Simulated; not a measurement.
**SiC, response to strain**

Consider SiC in the wurtzite structure (space group P6_3mc, No. 186).

SiC is taken in the hexagonal space group P6₃mc (No. 186), the wurtzite structure, Pearson symbol hP4. Lattice parameters: a = b = 3.0760 Å, c = 5.0478 Å, α = β = 90.00°, γ = 120.00°. Si on 2b sees 4 C at 1.883–1.897 Å (tetrahedral). C on 2b has 4 Si at 1.883–1.897 Å (tetrahedral). (Neighbours: up to the widest gap in distance over summed covalent radii, below 1.35, at either atom.)

Strains are applied to the cell and any free atomic positions relax.

All numbers come from an electronic-structure code, PBEsol, PAW, cutoff 420 eV, spin-orbit coupling left out.

Candidates:
(a) isotropic strain +1.80 %
(b) isotropic strain +2.40 %
(c) isotropic strain +0.60 %

Notes on the quantities. energy relative to the base: free energy F.

Q: Order them by energy relative to the base, highest first.

A: (b) isotropic strain +2.40 % (+35 meV/atom), (a) isotropic strain +1.80 % (+20 meV/atom), (c) isotropic strain +0.60 % (+2.3 meV/atom)

Stability against distortions was not tested.
